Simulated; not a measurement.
## KBr: thickness series

The parent structure is KBr in the rock salt structure (space group Fm-3m, No. 225; a = 6.705 Å). Axes: x, y, z lie along the cube axes.

Free-standing slabs (2 atom(s) a layer) normal to the z axis with 15 Å of vacuum; in-plane cell held at bulk.

Level of theory: PBE (PAW, scalar-relativistic without spin-orbit coupling).

Notes on the quantities. layer's space group: with vacuum; excess energy per area of both faces: slab less bulk energy over the cell's area: twice a surface energy.

| change | gap character | layer's space group | excess energy per area of both faces | thickness between the outermost nuclei | band gap |
|---|---|---|---|---|---|
| base | – | – | – | – | 4.31 eV |
| 1 layer | indirect, M → Γ | P4/mmm (No. 123) | – | – | 4.18 eV |
| 2 layers | direct at Γ | P4/nmm (No. 129) | (withheld) | 3.42 Å | (withheld) |
| 3 layers | direct at Γ | P4/mmm (No. 123) | 0.21 J/m² | 6.74 Å | 4.32 eV |
| 4 layers | direct at Γ | P4/nmm (No. 129) | 0.21 J/m² | 10.10 Å | 4.32 eV |
| 5 layers | direct at Γ | P4/mmm (No. 123) | 0.21 J/m² | 13.45 Å | 4.32 eV |
| 6 layers | direct at Γ | P4/nmm (No. 129) | 0.21 J/m² | 16.81 Å | 4.31 eV |
| 7 layers | direct at Γ | P4/mmm (No. 123) | 0.21 J/m² | 20.16 Å | 4.31 eV |

**Question.** Complete the table.

**Answer.** 
- 2 layers, excess energy per area of both faces: 0.20 J/m²
- 2 layers, band gap: 4.37 eV

Slab and bulk use different k-meshes, which limits the precision of the excess energy. Stability against distortions was not tested. Labels are those of the standard path for the cell's own space group.
